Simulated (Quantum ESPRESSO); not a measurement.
# Quick settings and what they miss: CrSb2 (Pnnm, 6 atoms in the cell)

Self-consistent single point.

```
CELL_PARAMETERS angstrom
      5.94086     0.00000     0.00000
      0.00000     6.82660     0.00000
      0.00000     0.00000     3.38553
ATOMIC_POSITIONS crystal
  Cr 0.00000 0.00000 0.00000
  Cr 0.50000 0.50000 0.50000
  Sb 0.82257 0.63601 0.00000
  Sb 0.17743 0.36399 0.00000
  Sb 0.32257 0.86399 0.50000
  Sb 0.67743 0.13601 0.50000
```
Moments meant for the start (each program seeds them in its own way; μB, in the order of the atoms Cr Cr Sb Sb Sb Sb): 3.0 3.0 0.0 0.0 0.0 0.0.

Method: LDA (PZ), GBRV 1.5 ultrasoft (LDA) pseudopotentials (plane waves; Quantum ESPRESSO 7.5).

Base settings: ecutwfc = 50 Ry; ecutrho = 400 Ry; occupations = smearing; smearing = cold; degauss = 0.0099958 Ry; nspin = 2; potentials = {Cr: cr_lda_v1.5.uspp.F.UPF, Sb: sb_lda_v1.4.uspp.F.UPF}; K_POINTS = automatic 3 3 5 0 0 0; conv_thr = 1e-10 Ry; mixing_beta = 0.2.

Tight run (finer mesh or higher cutoff; not a proven limit): ecutwfc: 50 Ry → 70 Ry; ecutrho: 400 Ry → 560 Ry; conv_thr: 1e-10 Ry → 7.3e-11 Ry; K_POINTS: automatic 3 3 5 0 0 0 → automatic 5 5 7 0 0 0. It gave Fermi level (on the code's own zero) 11.81 eV; pressure -4.17 GPa; largest force (vector length) 0.517 eV/Å; size of the cell's spin moment 5.23 μB; site moments (μB, in the program's spheres or projections) Cr 2.57, Cr 2.57, Sb -0.07, Sb -0.07, Sb -0.07, Sb -0.07.

Quick runs, as changes from the base:
- A: the base itself
- B: ecutwfc: 50 Ry → 35 Ry; ecutrho: 400 Ry → 280 Ry; K_POINTS: automatic 3 3 5 0 0 0 → automatic 4 4 4 1 1 1

Energies are extrapolated to zero smearing width, which holds to low order in the width alone (under cold and Methfessel-Paxton smearing the free energy itself is taken).

The count of work is k-points × plane waves × bands × iterations; it is no time. Core times come from one kind of shared machine and are given to one figure; runs under 30 s give none.

The starting cell comes from a database of computed structures (which also holds hypothetical and non-ambient phases and stackings), without a prior relaxation at this level. Its lattice was rescaled by a random factor within 2.5 % of one. The magnetic order is the one reached from the typed start; others were not searched systematically. In the base run, with a pressure of about -4 GPa the cell is away from its equilibrium volume at this level. Without a gap this mesh is coarse (it stands for a supercell whose shortest vector is 17 Å).

```tsv
run	energy less tight (meV/atom)	pressure less tight (GPa)	largest miss in a force vector (eV/Å)	size of the net moment less tight (μB/atom)	count of work / tight	core time / tight (rough)
A	3.3	-0.32	0.071	-0.03	0.21	0.3
B	31.9	-3.12	0.159	-0.14	0.079	0.1
```

Among the runs at the tight run's level, the energy misses run from 3.3 to 31.9 meV/atom.
